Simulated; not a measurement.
zinc blende HgSe, (111) cell, strained to CdSe (held in plane at the lattice of CdSe): strain -1.03 and -1.03 % in plane, +0.84 % along the normal after relaxing.

```xyz
6
Lattice="4.3813 0.0000 0.0000 -2.1906 3.7943 0.0000 0.0000 0.0000 10.9340" Properties=species:S:1:pos:R:3 pbc="T T T"
Hg     0.0000     0.0000     0.0155
Se     0.0000     0.0000     2.7180
Hg     0.0000     2.5295     3.6602
Se     0.0000     2.5295     6.3626
Hg     2.1906     1.2648     7.3048
Se     2.1906     1.2648    10.0073
```

Values marked by level come from PBE (plane waves to 420 eV, PAW); PBE with spin-orbit coupling (plane waves to 420 eV, PAW); HSE06 (plane waves to 420 eV, PAW). Geometries and values that name no level are of the first. Values not marked SOC have no spin–orbit coupling. Its k-point mesh 9×9×3, Fermi–Dirac width 0.01 eV. HSE06 ran on meshes of its own (6×6×2); its edges and gaps are taken over the mesh and over extra points off it, mostly where PBE has its edges.

All levels ran on one geometry.

```
level     mesh    gap (eV)  valence edge over the mean potential (eV)  conduction edge (eV)
-------  -----  ----------  -----------------------------------------  --------------------
PBE      9×9×3  under 0.05                                          –                     –
HSE06    6×6×2  under 0.05                                          –                     –
PBE+SOC  9×9×3  under 0.05                                          –                     –
```
